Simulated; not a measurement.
Start of a relaxation of Ga(P,As,Sb) alloy cell Ga8As2P3Sb3 (zinc blende start), prepared with a machine-learned potential:

```yaml
crystal:
  lattice:
    - [-0.00279, 5.80893, 5.79347]
    - [5.80091, -0.01023, 5.80091]
    - [5.79347, 5.80893, -0.00279]
  atoms:
    - { symbol: Ga, position: [0.00000, 0.01893, 0.00000] }
    - { symbol: Ga, position: [0.98451, 0.02032, 0.48932] }
    - { symbol: Ga, position: [0.00846, 0.47298, 0.00846] }
    - { symbol: Ga, position: [0.97666, 0.49192, 0.51704] }
    - { symbol: Ga, position: [0.48932, 0.02032, 0.98451] }
    - { symbol: Ga, position: [0.51003, 0.99454, 0.51003] }
    - { symbol: Ga, position: [0.51704, 0.49192, 0.97666] }
    - { symbol: Ga, position: [0.51730, 0.48015, 0.51730] }
    - { symbol: P, position: [0.12646, 0.12323, 0.12646] }
    - { symbol: As, position: [0.12816, 0.12158, 0.62438] }
    - { symbol: Sb, position: [0.12545, 0.62909, 0.12545] }
    - { symbol: Sb, position: [0.12586, 0.63095, 0.61919] }
    - { symbol: As, position: [0.62438, 0.12158, 0.12816] }
    - { symbol: P, position: [0.62449, 0.12370, 0.62449] }
    - { symbol: Sb, position: [0.61919, 0.63095, 0.12586] }
    - { symbol: P, position: [0.62269, 0.62782, 0.62269] }
```

Computed with PBE (plane waves to 420 eV, PAW). Spin–orbit coupling is left out. Its k-point mesh 4×4×4, Fermi–Dirac width 0.01 eV.

Held fixed: nothing of the cell; free forces relaxed under 0.03 eV/Å.

Problem. What does it relax into, and how much energy is released?

Solution. The energy falls by 0.173 eV, and the end has space group Cm, which the start had and the run cannot lower.

```yaml
crystal:
  lattice:
    - [-0.00416, 5.83358, 5.83186]
    - [5.83700, -0.00928, 5.83700]
    - [5.83186, 5.83358, -0.00416]
  atoms:
    - { symbol: Ga, position: [0.99758, 0.01641, 0.99758] }
    - { symbol: Ga, position: [0.99010, 0.01691, 0.49282] }
    - { symbol: Ga, position: [0.00830, 0.47567, 0.00830] }
    - { symbol: Ga, position: [0.98179, 0.49307, 0.51272] }
    - { symbol: Ga, position: [0.49282, 0.01691, 0.99010] }
    - { symbol: Ga, position: [0.50339, 0.99962, 0.50339] }
    - { symbol: Ga, position: [0.51272, 0.49307, 0.98179] }
    - { symbol: Ga, position: [0.51370, 0.48577, 0.51370] }
    - { symbol: P, position: [0.12562, 0.12368, 0.12562] }
    - { symbol: As, position: [0.12333, 0.12616, 0.62541] }
    - { symbol: Sb, position: [0.12535, 0.62545, 0.12535] }
    - { symbol: Sb, position: [0.12503, 0.62480, 0.62520] }
    - { symbol: As, position: [0.62541, 0.12616, 0.12333] }
    - { symbol: P, position: [0.62509, 0.12649, 0.62509] }
    - { symbol: Sb, position: [0.62520, 0.62480, 0.12503] }
    - { symbol: P, position: [0.62459, 0.62500, 0.62459] }
```
